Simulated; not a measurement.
## GaCuSe2, carrier doping

The parent structure is GaCuSe$_{2}$ in the chalcopyrite structure (space group I-42d, No. 122; a = 5.6083 Å, c = 11.0975 Å).

Carriers are added at fixed cell with a uniform background; the Fermi–Dirac width is that of 300 K.

Calculations: r2SCAN, PAW, 500 eV (without spin-orbit coupling).

Notes on the quantities. Fermi level from band edge: Fermi level relative to the doped band's edge (positive inside the band; to 0.05 eV).

| electron density (10^21 cm⁻³) | Fermi level from band edge (eV) |
|---|---|
| 2 | 1.10 |
| 5 | 1.30 |
| 7 | ? |
| 10 | 1.50 |

Q: Fit E_F = C n^s, fitted as a line in log–log form (a parabolic band gives s = 2/3) to the rows shown and predict the withheld row.

A: Least squares on the printed values gives C = 0.96 eV, s = 0.19 (largest residual 0.01 eV); this predicts 1.40 eV, and the run gives 1.40 eV, in agreement.

Carriers are added with a uniform compensating background; total energy and stress of such cells depend on the potential's zero and are not compared; many-body gap narrowing is missing at this level. No phonon test of stability was made. The final runs are not spin-polarised.
